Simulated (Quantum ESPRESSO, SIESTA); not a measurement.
Equation of state of wurtzite BN (space group 186): energy against volume (SIESTA, LDA)

```yaml
crystal:
  lattice:
    - [2.45082, 0.00000, 0.00000]
    - [-1.22541, 2.12248, 0.00000]
    - [0.00000, 0.00000, 4.05587]
  atoms:
    - { symbol: B, position: [0.33333, 0.66667, 0.00000] }
    - { symbol: B, position: [0.66667, 0.33333, 0.50000] }
    - { symbol: N, position: [0.33333, 0.66667, 0.37500] }
    - { symbol: N, position: [0.66667, 0.33333, 0.87500] }
```

Method: LDA PW92, numerical atomic orbitals DZP, PseudoDojo LDA standard norm-conserving potentials (rewritten from UPF to PSML) in SIESTA 5.4.2. Settings: XC.functional = LDA; XC.authors = PW92; potentials = PseudoDojo LDA standard; PAO.BasisSize = DZP; PAO.EnergyShift = 0.01 Ry; MeshCutoff = 520 Ry; kgrid.MonkhorstPack = 15 15 8; OccupationFunction = FD; ElectronicTemperature = 10 meV; MaxSCFIterations = 150; SCF.Mixer.Method = Pulay; SCF.Mixer.Weight = 0.2; SCF.Mixer.History = 8; SCF.DM.Tolerance = 1.0E-05. The cell above is the first row's. The rows scale it uniformly. In all rows fractional positions and the k mesh are held. E is the free energy at the stated smearing, counted from the lowest row.

| V (Å^3/atom) | E (meV/atom) |
|---|---|
| 5.274 | 63.23 |
| 5.389 | 36.40 |
| 5.504 | 17.36 |
| 5.618 | 5.45 |
| 5.733 | 0.00 |
| 5.848 | 0.42 |
| 5.962 | 6.20 |
| 6.077 | 16.85 |
| 6.192 | ? |

Task: Fit E against V with the third-order Birch-Murnaghan form, a cubic in V^(-2/3), and predict the withheld value at V = 6.192.

Result: With u = V^(-2/3) - 0.315, the rows have u = 0.015045, 0.010333, 0.005785, 0.001431, -0.002815, -0.006921, -0.010861, -0.014710. Least squares gives E = 2.969 + 1524.47·u + 166420·u² - 97926·u³. Residuals (row less fit): -0.011, 0.018, 0.021, -0.041, 0.001, -0.002, 0.032, -0.016; standard error 0.031 (degrees of freedom: 4). Its minimum lies at u = -0.004562, so V0 = (0.310438)^(-3/2) = 5.781. There d²E/du² = 335500 and d³E/du³ = -587600, so B0 = (4/9) × 5.781^(-7/3) × 335500 × 0.160218 = 398 GPa (the last factor turns the table's units into GPa), and B0' = 4 + (2/3) × 0.310438 × (-587600)/335500 = 3.6. The program's pressures in the fitted runs (not shown) pass through zero at V = 5.78, 0.00 % from this V0. At the withheld row, u = -0.018440, so E = 2.969 + 1524.47 × (-0.018440) + 166420 × (-0.018440)² - 97926 × (-0.018440)³ = 32.060 meV/atom. The calculation gives 31.94 meV/atom, 0.120 meV/atom below the prediction (0.2 % of the range of E in the table). The row lies outside the fitted rows, so this is an extrapolation. From the scatter of the fitted rows alone, a prediction at this place has a standard error of 0.075 meV/atom, so the miss is 1.6 times that.

Carrying the step between the two nearest rows on in a straight line would have given 27.50, off by 4.44; series whose last step already gives the withheld value aren't shown. The scan was laid around a cell of about the measured size, scaled by a guess for this functional; axis ratios and inner coordinates come from that cell. This is a metastable polymorph. The runs keep the symmetry of the cell, so they don't test it for distortions. A plane-wave scan with LDA in the PZ parametrisation (Quantum ESPRESSO, GBRV) gives V0 = 5.78 Å^3/atom and B0 = 400 GPa; a Birch-Murnaghan fit to all rows here lies 0.1 % from it in V0 and -1 % in B0; the two differ in basis, potentials and LDA parametrisation, and may differ in mesh. Values carry the incompleteness of an atom-centred basis. The shape of the cell and the inner coordinates aren't relaxed, so V0 and B0 belong to this uniform scaling; a relaxed crystal lies no higher in energy and is usually softer (forces reach 0.19 eV/Å in these rows). Cutoffs and mesh are single choices, not tested for convergence of this quantity. Series with a scatter that would blur these digits, or in which a gap closes, are not shown. Nor are scans whose minimum lies at an end fitted in this form.
